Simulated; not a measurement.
```
SnS
1.0
   10.91161     0.00000     0.00000
    0.00000     3.95337     0.00000
    0.00000     0.00000     4.07258
Sn S
4 4
Direct
  0.61740   0.75000   0.58576
  0.88260   0.25000   0.08576
  0.38260   0.25000   0.41424
  0.11740   0.75000   0.91424
  0.35515   0.75000   0.97690
  0.14485   0.25000   0.47690
  0.64485   0.25000   0.02310
  0.85515   0.75000   0.52310
```

No spin polarisation.

All numbers come from DFT with PBEsol-D3(BJ), PAW potentials and a 420 eV plane-wave cutoff, without spin-orbit coupling. Γ-centred 3×8×8 mesh, Fermi–Dirac width 0.05 eV. The gaps and the band width are read at coarse steps along symmetry lines, so band edges between these points are missed and the true gaps can be smaller.

### Question
Predict the stress, smallest direct gap, band gap and width of the top valence band.

### Answer
- Stress (xx, yy, zz, yz, xz, xy; compression positive) = (0.30, 0.44, 0.58, 0.00, 0.00, 0.00) GPa
- Smallest direct gap = 0.74 eV
- Band gap = 0.18 eV
- Width of the top valence band = 2.25 eV

The cells carry an imposed strain or load. No phonon test of stability was made. The cell was made from SnS in the GeS type structure (space group Pnma, No. 62) by this change: uniaxial strain ε_zz = −0.96 %. The zero or small gap of SnS under uniaxial strain ε_zz = −0.96 % can change with the level of theory.
